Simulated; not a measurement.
Starting geometry of a relaxation of a model of amorphous In₉Ga₉Zn₉O₃₆, as a machine-learned potential (CHGNet) left it. It is a model cell: composition and starting density were chosen by hand, and all elements were melted together.

```
CELL_PARAMETERS angstrom
      9.26442     0.00000     0.00000
      0.00000     9.26442     0.00000
      0.00000     0.00000     9.26442
ATOMIC_POSITIONS crystal
  In 0.30674 0.48701 0.99209
  In 0.70142 0.78775 0.04921
  In 0.52839 0.13829 0.09540
  In 0.51052 0.58667 0.59565
  In 0.40835 0.25443 0.70694
  In 0.35087 0.84919 0.73797
  In 0.03044 0.98885 0.22874
  In 0.70878 0.96329 0.68346
  In 0.98367 0.36663 0.07598
  Ga 0.82841 0.28699 0.70301
  Ga 0.34029 0.85450 0.08242
  Ga 0.83309 0.62882 0.71598
  Ga 0.64034 0.21452 0.45190
  Ga 0.69199 0.47296 0.25692
  Ga 0.32546 0.31462 0.33737
  Ga 0.98275 0.42120 0.44507
  Ga 0.64937 0.43302 0.92148
  Ga 0.19081 0.12393 0.93538
  Zn 0.42068 0.96612 0.42210
  Zn 0.87201 0.08095 0.95061
  Zn 0.04274 0.80102 0.53013
  Zn 0.04718 0.66140 0.23216
  Zn 0.06192 0.75749 0.91624
  Zn 0.16479 0.54863 0.65001
  Zn 0.73306 0.80888 0.38637
  Zn 0.41532 0.66485 0.30646
  Zn 0.12832 0.12665 0.58032
  O  0.64032 0.00296 0.44863
  O  0.08035 0.60449 0.44235
  O  0.14775 0.30132 0.43610
  O  0.65322 0.55864 0.07484
  O  0.34548 0.48649 0.73636
  O  0.67428 0.49984 0.73129
  O  0.56760 0.79118 0.73239
  O  0.33412 0.71450 0.94130
  O  0.19600 0.28661 0.05429
  O  0.86650 0.80850 0.22007
  O  0.35643 0.48116 0.22397
  O  0.89626 0.09288 0.73607
  O  0.46775 0.34289 0.49186
  O  0.62859 0.60928 0.38994
  O  0.63837 0.27965 0.25195
  O  0.82107 0.32855 0.91110
  O  0.37809 0.12524 0.27166
  O  0.63033 0.19126 0.67735
  O  0.51132 0.82901 0.18719
  O  0.36421 0.01753 0.96005
  O  0.85073 0.73030 0.88546
  O  0.89620 0.47228 0.26220
  O  0.18534 0.22038 0.76187
  O  0.14029 0.75797 0.71564
  O  0.19767 0.82508 0.21841
  O  0.04904 0.98875 0.45067
  O  0.06834 0.96898 0.98047
  O  0.48523 0.31781 0.94152
  O  0.34461 0.04079 0.60987
  O  0.67421 0.00506 0.97572
  O  0.82241 0.30116 0.49739
  O  0.38076 0.75390 0.49571
  O  0.96027 0.47032 0.67158
  O  0.08558 0.57151 0.03530
  O  0.91843 0.16075 0.14332
  O  0.82910 0.77723 0.57942
```

Computed with PBE, scalar-relativistic without spin-orbit coupling (plane waves to 420 eV, PAW). Sampling: the zone centre alone; Fermi-Dirac width 0.02 eV; no spin polarisation. The cell is held.

Cut-offs for bonds: In-In 3.12 Å, In-Ga 2.90 Å, In-Zn 2.90 Å, In-O 2.86 Å, Ga-Ga 2.68 Å, Ga-Zn 2.68 Å, Ga-O 2.60 Å, Zn-Zn 2.68 Å, Zn-O 2.40 Å, O-O 1.58 Å. Two cations that share two anions don't count as bonded, nor two that share one unless they lie closer than In-In 3.04 Å, In-Ga 2.82 Å, In-Zn 2.82 Å, Ga-Ga 2.61 Å, Ga-Zn 2.61 Å, Zn-Zn 2.61 Å.

**Question.** What does the relaxation do?

**Answer.** The energy falls by 2 meV/atom in 6 steps, and the largest force component goes from 0.23 to 0.010 eV/Å. The calculation finished and met its thresholds. Stress components of up to 2.5 GPa stay. Mean coordination at one set of cut-offs (metal atoms count anions alone where O, N, F or Cl are present): In 5.56 to 5.56, Ga 4.44 to 4.44, Zn 4.22 to 4.22, O 3.56 to 3.56.

**Question.** How do the atoms move (Å, apart from the cell's own change and a common shift)?

**Answer.** 
```tsv
atom	dx	dy	dz
O53	-0.14	0.02	0.02
In4	0.05	0.09	0.04
Zn27	0.05	-0.04	-0.07
Zn24	0.05	0.06	-0.03
O34	0.00	0.04	0.08
O40	0.01	-0.07	-0.04
O39	-0.03	-0.03	0.06
O47	-0.03	-0.04	-0.04
O57	-0.01	0.00	0.07
O60	0.06	0.02	-0.02
O50	-0.01	-0.03	-0.05
Zn19	0.05	-0.03	-0.04
In6	-0.01	0.05	0.03
O36	-0.03	-0.02	-0.05
O32	0.03	0.01	-0.05
O62	-0.04	0.02	0.04
Ga12	0.05	-0.01	0.02
In5	-0.01	0.01	-0.06
Ga18	-0.03	-0.02	-0.04
O52	-0.03	0.02	0.05
O58	0.03	-0.03	0.03
O29	0.05	0.02	0.00
O56	0.02	0.00	-0.05
O46	-0.04	-0.01	0.03
Zn20	-0.03	0.02	0.04
Ga11	-0.05	-0.02	0.01
Ga10	-0.01	-0.04	0.02
O54	-0.04	-0.01	0.03
O28	0.04	-0.02	0.00
Ga16	0.02	0.02	0.04
Ga13	0.03	-0.02	-0.01
O51	0.01	0.04	0.01
O38	-0.04	0.00	-0.02
Zn26	-0.02	-0.03	0.01
Zn25	0.03	-0.01	0.00
O44	-0.01	-0.01	-0.03
O49	0.01	0.02	0.02
In7	-0.03	0.01	0.01
O30	0.01	-0.01	-0.03
Ga15	0.02	-0.01	-0.01
In9	-0.02	0.00	0.02
In1	-0.03	-0.01	0.00
O33	0.02	0.01	0.00
O35	-0.01	-0.02	0.00
Zn23	0.00	0.00	0.03
O48	0.01	0.02	0.01
In2	-0.02	0.00	0.01
O37	0.00	0.01	-0.02
In3	-0.01	0.01	-0.01
Zn21	0.01	0.02	-0.01
O55	0.00	0.02	-0.01
O63	0.00	-0.02	0.01
O61	-0.02	-0.01	0.01
In8	0.01	-0.01	-0.01
O59	0.01	-0.01	0.00
O41	0.01	0.01	0.01
O43	0.01	0.01	0.00
O45	0.00	-0.01	-0.01
Zn22	0.01	-0.01	0.01
O42	-0.01	0.01	-0.01
Ga17	0.01	0.00	-0.01
O31	-0.01	0.01	0.00
Ga14	0.00	0.00	0.00
```
